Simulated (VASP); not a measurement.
**BaO: energy against volume**

BaO (rock salt, Fm-3m, 22.117 Å³/atom and stress up to 0.05 GPa in the relaxed cell, cube axes along x, y and z) under an equal strain ε along all three axes. PBE in VASP (plane waves, PAW), 600 eV, 10×10×10 Γ-centred mesh, Gaussian smearing 0.05 eV; ions are relaxed, or left where forces stay under 0.02 eV/Å, within the symmetry of each cell.

Here V stands for volume and E for E less E0.

```
volume (Å³/atom)  E less E0 (meV/atom)  pressure (GPa)
----------------  --------------------  --------------
20.8163                          19.10            4.72
21.1365                          10.71            3.39
21.4601                           4.82            2.16
21.7869                           1.29            1.01
22.1169                           0.00           -0.05
22.4504                           0.84           -1.03
22.7871                           3.69           -1.95
23.1272                           8.43           -2.79
23.4707                          14.97           -3.58
24.1678                              ?               ?
```

**Question.** Fit E against V with the third-order Birch-Murnaghan form, a cubic in V^(-2/3), and predict the withheld value at V = 24.1678.

**Answer.** With u = V^(-2/3) - 0.127, the rows have u = 0.005149, 0.003811, 0.002493, 0.001195, -0.000084, -0.001344, -0.002585, -0.003807, -0.005012. Least squares gives E = 0.023 + 272.0·u + 657956·u² + 1713941·u³. Residuals (row less fit): -0.001, 0.000, 0.003, -0.001, -0.005, -0.002, 0.003, 0.001, -0.002; standard error 0.003 (degrees of freedom: 5). Its minimum lies at u = -0.000207, so V0 = (0.126793)^(-3/2) = 22.15. There d²E/du² = 1314000 and d³E/du³ = 1.028e7, so B0 = (4/9) × 22.15^(-7/3) × 1314000 × 0.160218 = 67.9 GPa (the last factor turns the table's units into GPa), and B0' = 4 + (2/3) × 0.126793 × (1.028e7)/1314000 = 4.7. B0' rests on the cubic coefficient alone and has a standard error well under 0.1 from these residuals. At the withheld row, u = -0.007369, so E = 0.023 + 272.0 × (-0.007369) + 657956 × (-0.007369)² + 1713941 × (-0.007369)³ = 33.061 meV/atom. The calculation gives 33.06 meV/atom, which the fit meets to the printed digits. The row lies outside the fitted rows, so this is an extrapolation. The scatter of the fitted rows lies at the last printed digit.

Other structures, which can take over under pressure, weren't tried. The same form fitted to the pressure column gives B0' = 4.7; series where the two differ by over 0.4 aren't shown. Rows are the converged runs of the series near zero and its far end, less any whose ions stayed unrelaxed beside relaxed ones; series whose fitted rows scatter by over a few per cent of the range, as at a crossing or softening among them, aren't shown in this form.
